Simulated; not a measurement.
What Si → Ni does to MnSi

Take MnSi (space group P2_13, No. 198; a = 4.560 Å; ferromagnetic) as the base.

It is then changed as follows: Ni takes the place of Si on all its sites, then cell and atoms are relaxed.

Calculations: unnamed code, r2SCAN, PAW, cutoff 500 eV, scalar-relativistic without spin-orbit coupling, earlier PAW set. k-mesh 10×10×10 (Γ-centred); smearing 0.05 eV (Fermi–Dirac).

| quantity | base | changed | shift |
|---|---|---|---|
| lattice parameter a | 4.560 Å | 4.673 Å | +0.113 Å |
| space group | P2_13 (No. 198) | P2_13 (No. 198) | – |
| band gap | zero | zero | – |
| magnetic state | ferromagnetic | ferromagnetic | – |
| largest site moment | 2.19 μB | 3.70 μB | +1.51 μB |

Final structure:

```yaml
crystal:
  lattice:
    - [4.67305, 0.00000, 0.00000]
    - [0.00000, 4.67305, 0.00000]
    - [0.00000, 0.00000, 4.67305]
  atoms:
    - { symbol: Mn, position: [0.15643, 0.15643, 0.15643] }
    - { symbol: Mn, position: [0.65643, 0.34357, 0.84357] }
    - { symbol: Mn, position: [0.84357, 0.65643, 0.34357] }
    - { symbol: Mn, position: [0.34357, 0.84357, 0.65643] }
    - { symbol: Ni, position: [0.84942, 0.84942, 0.84942] }
    - { symbol: Ni, position: [0.34942, 0.65058, 0.15058] }
    - { symbol: Ni, position: [0.15058, 0.34942, 0.65058] }
    - { symbol: Ni, position: [0.65058, 0.15058, 0.34942] }
```

Cost of the whole job for the changed cell (relaxation, final SCF and bands): about 50 core-minutes (a rough figure).

Other magnetic orders, which the real material may have, were not ruled out. Whether these cells are dynamically stable was not tested. As relaxed here, MnNi is a hypothetical phase, not in the database extracts checked.
